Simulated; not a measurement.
Native point defects in zinc-blende AlP, P-rich limit (Δμ(Al) = -1.26 eV, Δμ(P) = 0.00 eV), Fermi level 0.80 eV above the valence-band maximum.

Method: PBE, PAW (plane waves to 420 eV). Cell and caveats: 64-site cell; 2×2×2 shifted k-points; host gap 1.63 eV; charged states image-corrected; finite-size errors of tenths of an eV; flagged in the runs: for some of the defects a doubtful potential alignment, a strain field that reaches the edge of the cell. The void named for the P interstitial is where it started: in each charge state listed it relaxed away from there and bonded to lattice P.

```tsv
defect	charge	E_f at the VBM (eV)
P on the Al site	+2	-0.09
P on the Al site	+1	0.63
P on the Al site	0	1.69
P vacancy (broken-bond start)	+1	2.98
P vacancy (broken-bond start)	0	4.30
P interstitial [void with 4Al nearest]	+1	2.39
P interstitial [void with 4Al nearest]	0	3.42
P interstitial [void with 4Al nearest]	−1	4.28
```

Question: Which of these defects is cheapest at this Fermi level, each in its lowest charge state (E_f = E_f(VBM) + q E_F)?

Answer: P on the Al site: q = +1, 0.63 + (+1)(0.8) = 1.43 eV; P interstitial [void with 4Al nearest]: q = +1, 2.39 + (+1)(0.8) = 3.19 eV; P vacancy (broken-bond start): q = +1, 2.98 + (+1)(0.8) = 3.78 eV. Not listed: Al interstitial, Al on the P site, Al vacancy, P interstitial started as a split pair with P, P on the Al site (broken-bond start), P vacancy. The cheapest of those listed is P on the Al site.
